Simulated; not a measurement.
**Defect calculation: V_Ti+V_Al in TiAl (P4/mmm)**

These are PBE, PAW (plane waves to 420 eV) values and carry that method's errors. Details: 36-site cell; 4×4×5 shifted k-points; start: the Ti site; Al 2.85 Å away; no Hubbard U; not converged in cell size; the relaxation kept the symmetry of the starting site; relaxed from one start, so a lower configuration may exist.

Neighbours after relaxation, in Å: of the emptied Ti site: Ti 2.78, Ti 2.78, Ti 2.79, Ti 2.79, Al 2.82, Al 2.84, Al 2.84, Al 2.84 (the shell may go on); of the emptied Al site: Al 2.82, Al 2.82, Ti 2.83, Ti 2.83, Ti 2.84, Ti 2.85, Al 2.85, Al 2.85 (the shell may go on).

Formation energies E_f are those of the neutral cell. Chemical conditions: Al-rich (Δμ(Al) = -0.48 eV, Δμ(Ti) = -0.33 eV, bounded by TiAl2 (I4_1/amd); only phases computed here count, gases as isolated molecules at 0 K); Ti-rich (Δμ(Al) = -0.65 eV, Δμ(Ti) = -0.16 eV, bounded by Ti3Al (P6_3/mmc); only phases computed here count, gases as isolated molecules at 0 K). Reference phases: Al: fcc Al, Ti: hcp Ti.

```json
[
 {"charge": "0", "moment (μB)": "not spin-polarised", "largest move off a lattice site (Å)": "0.04", "E_f, Al-rich (eV)": "3.59", "E_f, Ti-rich (eV)": "3.59"}
]
```

All states together cost about 25 core-minutes (a rough figure).
